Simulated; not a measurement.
Band offsets of GaN less AlN at a (110) junction, both in the zinc blende type (AlN and GaN held in this type, which need not be the stable form) on the lattice of GaN, plain interfaces, from a 7/7 superlattice relaxed at PBE. Every level ran on that geometry; hybrids on coarser meshes.

Values marked by level come from PBE (plane waves to 420 eV, PAW); r2SCAN (plane waves to 500 eV, PAW); PBE with spin-orbit coupling (plane waves to 420 eV, PAW); HSE06 (plane waves to 420 eV, PAW); HSE06 with spin-orbit coupling (plane waves to 420 eV, PAW). Geometries and values that name no level are of the first. Values not marked SOC have no spin–orbit coupling; PBE gaps are too small against experiment. Its k-point mesh 7×5×1, Fermi–Dirac width 0.01 eV. HSE06 ran on meshes of its own (6×5×7, 6×5×6, 5×4×1, 5×4×6 and others); its edges and gaps are taken over the mesh and over extra points off it, mostly where PBE has its edges.

```
level                             valence offset (eV)  conduction offset (eV)  alignment
--------------------------------  -------------------  ----------------------  ---------
PBE                                             +0.51                   -0.98     type I
r2SCAN                                          +0.56                   -1.11     type I
PBE+SOC                                         +0.52                   -0.98     type I
HSE06 edges, PBE line-up                          ___                     ___        ___
HSE06                                             ___                     ___          –
HSE06+SOC edges, PBE+SOC line-up                  ___                     ___        ___
```

**Question.** What belongs in the gaps?

**Answer.** 
- HSE06 edges, PBE line-up, valence offset (eV): +0.61
- HSE06 edges, PBE line-up, conduction offset (eV): -0.87
- HSE06 edges, PBE line-up, alignment: type I
- HSE06, valence offset (eV): +0.58
- HSE06, conduction offset (eV): -0.90
- HSE06+SOC edges, PBE+SOC line-up, valence offset (eV): +0.62
- HSE06+SOC edges, PBE+SOC line-up, conduction offset (eV): -0.86
- HSE06+SOC edges, PBE+SOC line-up, alignment: type I

Against the last row, PBE's valence offset differs by -0.11 eV and its conduction offset by -0.12 eV (PBE less that row).
